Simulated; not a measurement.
Results of PBEsol (PAW) for BiFeO3 (P4mm, No. 99, 10 atoms in the cell; start mp-1069079; a measured phase of this formula has another space group).

Settings: plane-wave cutoff 520 eV, 6×6×8 k mesh (along the axes of the cell as run), Fermi–Dirac smearing 0.01 eV, spin-polarised with C-type antiferromagnetic order (neighbouring Fe moments antiparallel in the plane, parallel along c), scalar-relativistic PAW data made under PBE.

Cell (relaxed at this level):

```
BiFeO3
1.0
    5.20180     0.00000     0.00000
    0.00000     5.20180     0.00000
    0.00000     0.00000     4.76729
Fe Bi O
2 2 6
Direct
  0.00000   0.00000   0.47482
  0.50000   0.50000   0.47482
  0.00000   0.50000   0.04081
  0.50000   0.00000   0.04081
  0.50000   0.50000   0.85949
  0.00000   0.00000   0.85949
  0.25000   0.75000   0.33344
  0.25000   0.25000   0.33344
  0.75000   0.25000   0.33344
  0.75000   0.75000   0.33344
```

Estimate the band gap that the calculation returns.


- band gap = 0.41 eV

Note: the magnetic order was assumed, not searched for or taken from measurement.

Spin–orbit coupling is not included; with these elements it can move the gap by several tenths of an eV or more.

Computed values are for the static lattice.

It cost about 4 core-minutes (a rough figure) of CPU time.

A start named mp-… is a Materials Project structure, which need not be a measured phase.
